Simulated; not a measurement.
Consider SnTe in the rock salt structure (space group Fm-3m, No. 225).

```
SnTe
1.0
    0.00000     3.11741     3.11741
    3.11741     0.00000     3.11741
    3.11741     3.11741     0.00000
Sn Te
1 1
Direct
  0.00000   0.00000   0.00000
  0.50000   0.50000   0.50000
```

Cartesian axes are those of the cell as printed.

Level of theory: Kohn–Sham DFT with the LDA functional, run with PAW and 420 eV plane waves, spin-orbit coupling left out.

It is then changed as follows: uniaxial strain ε_zz = −2.50 %, all other strain components held at zero, atoms relaxed at fixed cell.

### Question
Predict the stress tensor and what it implies for the stiffness.

### Answer
Stress of the strained cell less that of the base (GPa, compression positive):
```
   0.06    0.00    0.00
   0.00    0.06    0.00
   0.00    0.00    4.24
```

Then −Δσ_ii/ε with ε = -0.0250 gives secant stiffness values (nonlinear terms included at this strain): C33 ≈ 170 GPa.

As a check, the harmonic strain energy −½ V₀ Δσ:ε is 10 meV/atom; the computed energy rise is 9.6 meV/atom.

Stability against distortions was not tested.
